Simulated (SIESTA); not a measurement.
A self-consistent single point of a (001) slab of BiTeBr (cut from a parent of space group no. 156; 3 atoms in the cell) with SIESTA.

Level of theory: GGA PBE, numerical atomic orbitals DZP, PseudoDojo PBE standard norm-conserving potentials (rewritten from UPF to PSML) (SIESTA).

The change in words: lattice scaled in the plane by 0.98. Reference geometry:
```xyz
3
Lattice="4.3359 0.0000 0.0000 -2.1680 3.7550 0.0000 0.0000 0.0000 19.5946" Properties=species:S:1:pos:R:3 pbc="T T T"
Bi     0.0000     0.0000     9.8601
Te     0.0000     2.5033    11.5946
Br     2.1680     1.2517     8.0000
```

Reference input (self-consistent single point, DFT, GGA PBE, numerical atomic orbitals DZP, PseudoDojo PBE standard norm-conserving potentials (rewritten from UPF to PSML)): XC.functional = GGA; XC.authors = PBE; potentials = PseudoDojo PBE standard; PAO.BasisSize = DZP; PAO.EnergyShift = 0.005 Ry; MeshCutoff = 350 Ry; kgrid.MonkhorstPack = 9 9 1; OccupationFunction = MP; OccupationMPOrder = 0; ElectronicTemperature = 0.2 eV; MaxSCFIterations = 150; SCF.Mixer.Method = Pulay. This run's input differs from it in these lines:

```diff
@@ -11,7 +11,7 @@
 %endblock ChemicalSpeciesLabel
-LatticeConstant              4.335919 Ang
+LatticeConstant              4.249201 Ang
 %block LatticeVectors
      1.000000000    0.000000000    0.000000000
-    -0.499999885    0.866025403    0.000000000
-     0.000000000    0.000000000    4.519134237
+    -0.499999882    0.866025401    0.000000000
+     0.000000000    0.000000000    4.611361054
 %endblock LatticeVectors
@@ -20,4 +20,4 @@
      0.000000000    0.000000000    9.860100693  1
-    -0.000001835    2.503345252   11.594595090  2
-     2.167961835    1.251670748    8.000004910  3
+    -0.000001791    2.453278560   11.594595090  2
+     2.124602791    1.226637440    8.000004910  3
 %endblock AtomicCoordinatesAndAtomicSpecies
```

The program printed (abridged):

```
        iscf     Eharris(eV)        E_KS(eV)     FreeEng(eV)     dDmax    Ef(eV) dHmax(eV)
   scf:    1    -5503.013573    -5503.983760    -5503.983760  0.709781 -3.817966  7.171455
   scf:    2    -5505.552100    -5504.937174    -5504.937174  0.079020 -4.352273  2.896391
   scf:    3    -5505.084617    -5505.073248    -5505.073248  0.075416 -4.591021  0.658029
   scf:    4    -5505.093775    -5505.088685    -5505.088685  0.017331 -4.596948  0.497971
   scf:    5    -5505.101535    -5505.096848    -5505.096848  0.020404 -4.604156  0.264671
   [... 2 lines left out ...]
   scf:    8    -5505.097970    -5505.097981    -5505.097981  0.002403 -4.574530  0.008056
   scf:    9    -5505.097980    -5505.097980    -5505.097980  0.000016 -4.574616  0.008756
   scf:   10    -5505.097985    -5505.097984    -5505.097984  0.000161 -4.573624  0.000357
   scf:   11    -5505.097984    -5505.097984    -5505.097984  0.000014 -4.573573  0.000334
SCF Convergence by DM+H criterion
max |DM_out - DM_in|         :     0.0000140685
max |H_out - H_in|      (eV) :     0.0003343045
SCF cycle converged after 11 iterations

Using DM_out to compute the final energy and forces

siesta: E_KS(eV) =            -5505.0980

siesta: E_KS - E_eggbox =     -5505.0980

siesta: Atomic forces (eV/Ang):
     1   -0.000019    0.000011   -0.816878
     2    0.000016   -0.000009    0.894946
     3    0.000004   -0.000003   -0.077843
   Tot    0.000001   -0.000001    0.000225
   Max    0.894946
   Res    0.404733    sqrt( Sum f_i^2 / 3N )
   Max    0.894946    constrained

Stress tensor Voigt[x,y,z,yz,xz,xy] (kbar):       -9.47       -9.44       -8.92        0.00       -0.00        0.03
(Free)E + p*V (eV/cell)    -5503.3244
Target enthalpy (eV/cell)    -5505.0980

   [... lines left out ...]
siesta: FreeEng =     -5505.097984
   [... lines left out ...]

siesta: Cell volume =        306.394936 Ang**3

siesta: Pressure (static):
siesta:                Solid            Molecule  Units
siesta:           0.00006304          0.00004294  Ry/Bohr**3
siesta:           0.00578839          0.00394212  eV/Ang**3
siesta:           9.27402619          6.31596486  kBar

siesta: Electric dipole (a.u.)  =    0.000000    0.000000    0.163844
siesta: Electric dipole (Debye) =    0.000000    0.000000    0.416449
```

The run converged in 11 iterations. Against the reference run the free energy goes up by 14.6 meV/atom, the largest force goes from 0.666 to 0.895 eV/Å and the gap on the mesh goes from 1.651 to 1.743 eV.

The starting cell comes from a database of computed structures (which also holds hypothetical and non-ambient phases and stackings), without a prior relaxation at this level. The slab is cut from that crystal, and its faces are unrelaxed. Its lattice was rescaled in the plane by a random factor within 2.5 % of one. For this run, on top of that: lattice scaled in the plane by 0.98. Spin-orbit coupling is off. Spin polarisation is off, though cut faces can carry moments; a gap of a slab can lie between surface states. Values carry the incompleteness of an atom-centred basis.
